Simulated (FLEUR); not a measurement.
# Short convergence ladders for Ta (Im-3m, 1 atom in the cell)

```
Ta
1.0
   -1.65825     1.65825     1.65825
    1.65825    -1.65825     1.65825
    1.65825     1.65825    -1.65825
Ta
1
Direct
  0.00000   0.00000   0.00000
```

Base method: PBE, all-electron FLAPW (FLEUR), scalar-relativistic valence.

Base settings: Kmax = 4 1/bohr; GmaxXC = 20 1/bohr; xcFunctional = pbe; jspins = 1; l_soc = F; mode = hist; fermiSmearingEnergy = 0.00367493 Htr; mesh (inpgen div1-3) = 6 6 6; inpgen gamma flag = true; Gmax = 20 1/bohr.

Core times come from one kind of shared machine, to one figure; runs under 30 s give none.

**The k-point mesh at a smearing width of 0.3 eV**

In this ladder: fermiSmearingEnergy = 0.0110248 Htr. Moved along: kpt_gamma.

Only quantities that move along the ladder and can be compared are tabulated.

| kpt_div | free energy less the last step's (meV/atom) | core time / last (rough) |
|---|---|---|
| 5 5 5 | 38.13 | – |
| 6 6 6 | 14.84 | – |
| 7 7 7 | -13.93 | – |
| 9 9 9 | 3.63 | – |
| 13 13 13 | -0.07 | – |
| 15 15 15 | 0.13 | – |
| 18 18 18 | 0.03 | 0.3 |
| 22 22 22 | 0.03 | 0.4 |
| 33 33 33 | 0.00 | 1 |

Coarsest kpt_div that holds the free energy within 1 meV/atom of the last step, with all finer ones: 13 13 13; the step before is off by 3.6 meV/atom.

**The width of Gaussian smearing**

In this ladder: mode = gauss; kpt_div = 10 10 10.

Narrow widths need finer meshes than wide ones, so the last steps can hold mesh noise.

Only quantities that move along the ladder and can be compared are tabulated; pressure and forces are left out, as mesh noise rules them at narrow widths.

| fermiSmearingEnergy | total energy (no entropy term) less the last step's (meV/atom) |
|---|---|
| 0.0367493 Htr | 242.06 |
| 0.0183747 Htr | 81.83 |
| 0.0110248 Htr | 33.02 |
| 0.00734986 Htr | 13.41 |
| 0.00367493 Htr | 1.87 |
| 0.00183747 Htr | 0.00 |

Widest fermiSmearingEnergy that holds the total energy (no entropy term) within 5 meV/atom of the last step, with all finer ones: 0.00367493 Htr; the step before is off by 13 meV/atom.

On the base run: the starting cell has typed, rounded lattice constants, without a prior relaxation at this level. Its lattice was rescaled by up to half a per cent. Spin polarisation is off. Values depend on the basis (sphere radii, cutoffs, local orbitals), which need not be converged.

Left out of this page: 2 runs of the series outside the window shown, repeating another row's setting, or not comparable.
